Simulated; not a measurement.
A structure of (Si)3/(Ge)3 zinc blende (111) superlattice on Ge off equilibrium:

```xyz
12
Lattice="4.0750 0.0000 0.0000 -2.0375 3.5290 0.0000 0.0000 0.0000 19.0909" Properties=species:S:1:pos:R:3 pbc="T T T"
Si     0.0000     0.0000     0.0000
Si     0.0000     0.0000     2.2797
Si     0.0000     2.3527     3.0396
Si     0.0000     2.3527     5.3192
Si     2.0375     1.1763     6.0791
Si     2.0375     1.1763     8.3588
Ge     0.0000     0.0000     9.1543
Ge     0.0000     0.0000    11.6473
Ge     0.0000     2.3527    12.4783
Ge     0.0000     2.3527    14.9714
Ge     2.0375     1.1763    15.8024
Ge     2.0375     1.1763    18.2955
```

All values below come from PBE (plane waves to 420 eV, PAW). No spin–orbit coupling. Its k-point mesh 9×9×2, Fermi–Dirac width 0.01 eV.

### Question
What forces act on the atoms (eV/Å, in the order given), and what is the pressure?

### Answer
```csv
atom,Fx,Fy,Fz
Si1,0.000,0.000,-0.929
Si2,0.000,0.000,0.937
Si3,0.000,0.000,-0.982
Si4,0.000,0.000,0.982
Si5,0.000,0.000,-0.937
Si6,0.000,0.000,0.929
Ge7,0.000,0.000,-0.108
Ge8,0.000,0.000,0.019
Ge9,0.000,0.000,-0.004
Ge10,0.000,0.000,0.004
Ge11,0.000,0.000,-0.019
Ge12,0.000,0.000,0.108
```

Pressure: -2.13 GPa.
